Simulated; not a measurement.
Results of PBEsol+SOC (plane waves, PAW) for cubic perovskite CsPbF₃.

Run with plane-wave cutoff 520 eV, 8×8×8 k mesh, Fermi–Dirac smearing 0.01 eV, PAW data made under PBE.

Equation-of-state points:

```json
[
 {"V (Å³/atom)": "20.928", "E − E_lowest (meV/atom)": "12.57", "P (GPa)": "3.20"},
 {"V (Å³/atom)": "21.373", "E − E_lowest (meV/atom)": "5.36", "P (GPa)": "2.01"},
 {"V (Å³/atom)": "21.819", "E − E_lowest (meV/atom)": "1.28", "P (GPa)": "0.94"},
 {"V (Å³/atom)": "22.264", "E − E_lowest (meV/atom)": "0.00", "P (GPa)": "0.00"},
 {"V (Å³/atom)": "22.709", "E − E_lowest (meV/atom)": "1.20", "P (GPa)": "-0.84"},
 {"V (Å³/atom)": "23.154", "E − E_lowest (meV/atom)": "4.60", "P (GPa)": "-1.59"},
 {"V (Å³/atom)": "23.600", "E − E_lowest (meV/atom)": "9.96", "P (GPa)": "-2.26"}
]
```

Question: What bulk modulus B0 and pressure derivative B′ does a third-order Birch–Murnaghan fit give?

Answer: V0 = 22.263 Å³/atom, B0 = 44.6 GPa, B′ = 4.9 (fit to the energies at full precision).

Note: the relaxation could not lower the start's symmetry, so the cell can be a saddle point above a distorted one.

Computed values are for the static lattice.
